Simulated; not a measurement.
Consider CdS in the wurtzite structure (space group P6_3mc, No. 186; a = 4.123 Å, c = 6.711 Å).

The other end (x = 1) is CdTe in the wurtzite structure (space group P6_3mc, No. 186; a model cell, its experimental status unchecked): 34.18 Å³/atom, gap 0.69 eV; this end may not be an ambient phase.

Level of theory: Kohn–Sham DFT with the PBEsol functional, run with PAW and 420 eV plane waves, spin-orbit coupling left out.

Before the change:

- Band gap = 1.09 eV

One thing is altered: a fraction x = 0.75 of the S sites is given to Te, ordered in a cell of 8 atoms (starting symmetry P3m1) and fully relaxed.

Tabulated Pauling electronegativity and covalent radius: S 2.58, 1.05 Å; Te 2.10, 1.38 Å.

Starting cell:

```
CELL_PARAMETERS angstrom
     -2.24294    -3.88489     0.00000
     -2.24294     3.88489     0.00000
      0.00000     0.00000   -14.60186
ATOMIC_POSITIONS crystal
  Cd 0.33333 0.66667 0.99960
  Cd 0.33333 0.66667 0.49960
  Cd 0.66667 0.33333 0.74960
  Cd 0.66667 0.33333 0.24960
  Te 0.33333 0.66667 0.68780
  S  0.33333 0.66667 0.18780
  Te 0.66667 0.33333 0.93780
  Te 0.66667 0.33333 0.43780
```

Question: Estimate the effect on the mixing energy, band gap and mean first-shell distances.

Answer: The mixing energy amounts to +35 meV/atom (against an end that may be hypothetical); the band gap shrinks by 0.86 eV, from 1.09 eV to 0.23 eV; the mean first-shell distances amounts to S–Cd 2.618 Å (shortest in the end compound 2.521 Å), Te–Cd 2.786 Å (shortest in the end compound 2.809 Å).

Each cell is one ordered arrangement of few atoms, which overstates ordering effects compared with a random alloy. With Te present, leaving out spin-orbit coupling can change the band edges. No phonon test of stability was made. This is not the structure that CdTe has at room temperature and ambient pressure. The zero or small gap of Cd4Te3S can change with the level of theory.
